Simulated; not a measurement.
Base system: Re in the hcp (Mg type) structure (space group P6_3/mmc, No. 194; a = 2.776 Å, c = 4.481 Å; relaxed with 0.1 eV smearing). Axes: x lies along a and z along c of the hexagonal cell.

All numbers come from PBE (plane waves to 420 eV, PAW, spin-orbit coupling left out).

Modification: tensor shear ε_xz = +2.00 % (engineering shear γ = 0.0400); the atoms relax in the strained cell.

Predict the stress tensor and what it implies for the stiffness.

Stress of the strained cell less that of the base (GPa, compression positive):
```
    0.2     0.0    -6.4
    0.0     0.5     0.0
   -6.4     0.0     0.6
```

Then −Δσ/γ with γ = 2ε = 0.0400 gives secant stiffness values (nonlinear terms included at this strain): C55 ≈ 159 GPa.

As a check, the harmonic strain energy −½ V₀ Δσ:ε is 12 meV/atom; the computed energy rise is 12 meV/atom.

No phonon test of stability was made. The final runs are not spin-polarised.

The program is a code for electronic structure.
